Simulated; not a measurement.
# GaBiN₂ (model structure, started from the ScAlN2 type, P3m1, No. 156, 4 atoms in the cell): properties by level of theory

```json
[
 {"level (code)": "LDA", "lattice parameter a (Å)": "3.297", "c axis length (Å)": "___", "bulk modulus B0 (GPa)": "82.0", "cohesive energy (eV/atom)": "4.53", "band gap (eV)": "0.00"},
 {"level (code)": "PBE", "lattice parameter a (Å)": "___", "c axis length (Å)": "6.716", "bulk modulus B0 (GPa)": "54.3", "cohesive energy (eV/atom)": "3.57", "band gap (eV)": "0.00"},
 {"level (code)": "PBEsol", "lattice parameter a (Å)": "3.326", "c axis length (Å)": "6.543", "bulk modulus B0 (GPa)": "72.5", "cohesive energy (eV/atom)": "3.96", "band gap (eV)": "0.00"},
 {"level (code)": "r²SCAN", "lattice parameter a (Å)": "3.327", "c axis length (Å)": "6.711", "bulk modulus B0 (GPa)": "___", "cohesive energy (eV/atom)": "3.41", "band gap (eV)": "___"}
]
```

Q: What belongs in the gaps?

A: 
- LDA, c axis length (Å): 6.463
- PBE, lattice parameter a (Å): 3.365
- r²SCAN, bulk modulus B0 (GPa): 59.2
- r²SCAN, band gap (eV): 0.03

Computed values are for a static lattice. Levels without +SOC have no spin–orbit coupling; where heavier elements are present it shifts gaps, mostly down, and can invert bands. A gap of zero means that the bands touch or overlap; how far they overlap is not shown.  Lattice parameters and bulk moduli come from each level's own relaxed cells; band gaps are at the PBEsol cell, for r²SCAN at its own relaxed cell. Cutoffs and k meshes differ between the levels. The program's density-functional and Hartree–Fock values are scalar-relativistic unless marked +SOC, with PAW data made under PBE.

Caveats: the bulk modulus is −V dP/dV from two relaxed cells at ±2 % in volume (LDA, PBE, PBEsol, r²SCAN). The program's density-functional and Hartree–Fock values are scalar-relativistic unless marked +SOC, with PAW data made under PBE.

Free atoms are spin-polarised, in the lowest state found; at levels without +SOC their spin–orbit coupling is left out.

A model structure was made by putting elements into a prototype or built by hand; it is no filed structure, need not be a known phase, and can be a saddle point held by its symmetry.
